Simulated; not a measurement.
Checking a run of the unnamed code on HfPbO3 (Pnma, 20 atoms in the cell). The aim is a self-consistent single point with DFT, PBEsol, plane waves, default PAW files made with PBE.

Cell that was meant: a = 5.7352 Å, b = 8.1144 Å, c = 5.7391 Å, α = 90.00°, β = 90.00°, γ = 90.00°.

Part of the input:

Unnamed-code input:
```yaml
crystal:
  lattice:
    - [3.034926, 0.000000, 0.000000]
    - [0.000000, 4.293938, 0.000000]
    - [0.000000, 0.000000, 3.037006]
  atoms:
    - { symbol: Hf, position: [0.000000, 0.500000, 0.000000] }
    - { symbol: Hf, position: [0.500000, 0.500000, 0.500000] }
    - { symbol: Hf, position: [0.500000, 0.000000, 0.500000] }
    - { symbol: Hf, position: [0.000000, 0.000000, 0.000000] }
    - { symbol: Pb, position: [0.989410, 0.750000, 0.504690] }
    - { symbol: Pb, position: [0.010590, 0.250000, 0.495310] }
    - { symbol: Pb, position: [0.510590, 0.250000, 0.004690] }
    - { symbol: Pb, position: [0.489410, 0.750000, 0.995310] }
    - { symbol: O, position: [0.994110, 0.250000, 0.940210] }
    - { symbol: O, position: [0.005890, 0.750000, 0.059790] }
    - { symbol: O, position: [0.505890, 0.750000, 0.440210] }
    - { symbol: O, position: [0.494110, 0.250000, 0.559790] }
    - { symbol: O, position: [0.780330, 0.031470, 0.280320] }
    - { symbol: O, position: [0.219670, 0.968530, 0.719680] }
    - { symbol: O, position: [0.719670, 0.968530, 0.780320] }
    - { symbol: O, position: [0.280330, 0.031470, 0.219680] }
    - { symbol: O, position: [0.280330, 0.468530, 0.219680] }
    - { symbol: O, position: [0.719670, 0.531470, 0.780320] }
    - { symbol: O, position: [0.219670, 0.531470, 0.719680] }
    - { symbol: O, position: [0.780330, 0.468530, 0.280320] }
basis:
  ecutwfc: 420.0
kpoints:
```

Output, abridged:

```
WARN dft: RAYON_NUM_THREADS=1 ignored (pool sized by the plan → 1); use --threads N
Pseudopotentials: kind: paw
   [... lines left out ...]
PAW frozen core: O, regenerated for the run's functional, and the local potential with it
Initial density: superposition of atomic densities (neutral atoms: chi_scale 0, normalization atom), corrected by the library's trained network
Initial wavefunctions: pseudopotential atomic-orbital guess
Eigensolver: davidson
Functional: x = pbesol(κ = 0.804, μ = 0.12345679012345678), c = pbesol(β = 0.046)
SCF iter   1: F=—  HF=-116699.825062 eV  |F-HF|=—  |Δ(HF+E_count)|=         —  Δρ=5.57e0  dr2=8.85e3  ethr=1.77e-3  ⟨swp⟩=40.5  Hψ=26168  notcnv=0  defer=185
all-band conjugate gradients solve this SCF's bands
   [... lines left out ...]
WARN: the bands overlap at the fill by count (116 filled at each k-point of a channel) …
SCF 1 converged in 13 iterations: F = -113851.447696 eV  dr2 = 4.83e-8
Free energy (F): -113851.447696 eV
Internal energy: -113851.447696 eV  (E = F + TS)
E sigma→0 (E₀):  -113851.447696 eV
Fermi energy:    114.863561 eV
--- Forces (eV/Å), atoms counted from 1 ---
  atom   1  Hf     0.00000000     0.00000000    -0.00000000
  atom   2  Hf     0.00000000     0.00000000     0.00000000
  atom   3  Hf     0.00000000    -0.00000000     0.00000000
  atom   4  Hf     0.00000000     0.00000000    -0.00000000
  atom   5  Pb    -5.43750792     0.00000000   -16.31604657
  atom   6  Pb     5.43750792    -0.00000000    16.31604657
  atom   7  Pb     5.43750792    -0.00000000   -16.31604657
  atom   8  Pb    -5.43750792    -0.00000000    16.31604657
   [... lines left out ...]
  atom  20  O      8.52784897   -13.72921562     9.95813867
--- Stress (GPa, compression-positive) ---
    15903.331476       0.000000       0.000000
        0.000000   16170.516065       0.000000
        0.000000       0.000000   16348.471307
  P = ⅓ Tr σ = 16140.7729 GPa (161407.729 kbar)
  The stress holds the Pulay correction. Without it, at fixed plane waves, as pw.x and ABINIT print it: P = 15974.4409 GPa
```

### Question
Can these results be used? Check the input.

### Answer
The run is not sound. The fault is this: lattice multiplied by the bohr radius once too often. 1 bohr is 0.529 Å, so a mix-up scales every length by 1.89 or 0.529 and the volume by 6.75 or 0.148. To fix it, give the lengths in the unit that the key or card expects. The run converged in 13 iterations without an error; against the sound input the free energy goes up by 116 eV/atom, the pressure goes from 5.84 to 16140 GPa, the largest force goes from 0.151 to 25.60 eV/Å and no clean gap remains on the mesh (levels overlap or are partly filled), against 2.68 eV before. The full log also holds (shortened here): “WARN: iter 1: σ=0 fill of 116 bands saw a band overlap (occupied 114.9526 eV > unoccupied 112.8330 eV) — on an unconverged iterate often a transient of an (band_overlap_at_count)”.

An input that runs soundly differs in these lines (not the only fix; some lines may just follow from the change or write a value another way):
```diff
-    - [3.034926, 0.000000, 0.000000]
-    - [0.000000, 4.293938, 0.000000]
-    - [0.000000, 0.000000, 3.037006]
+    - [5.735179, 0.000000, 0.000000]
+    - [0.000000, 8.114367, 0.000000]
+    - [0.000000, 0.000000, 5.739109]
```

With that input, the run converged in 8 iterations: free energy E − TS (on the zero of these files) -116162.4589 eV; top of the valence band (on the code's own zero) 12.68 eV; gap on the k-point mesh 2.68 eV; pressure 5.84 GPa; largest force (vector length) 0.151 eV/Å (DFT, PBEsol, plane waves, default PAW files made with PBE).

On the sound input: the starting cell comes from a database of computed structures (which also holds hypothetical and non-ambient phases and stackings), without a prior relaxation at this level. Its lattice was rescaled by a random factor within 2.5 % of one. Spin-orbit coupling is off. With a pressure of about 6 GPa the cell is away from its equilibrium volume at this level. The unnamed code's pressure includes its estimate of the finite-basis (Pulay) stress. Without the estimate this run gives 5.23 GPa.
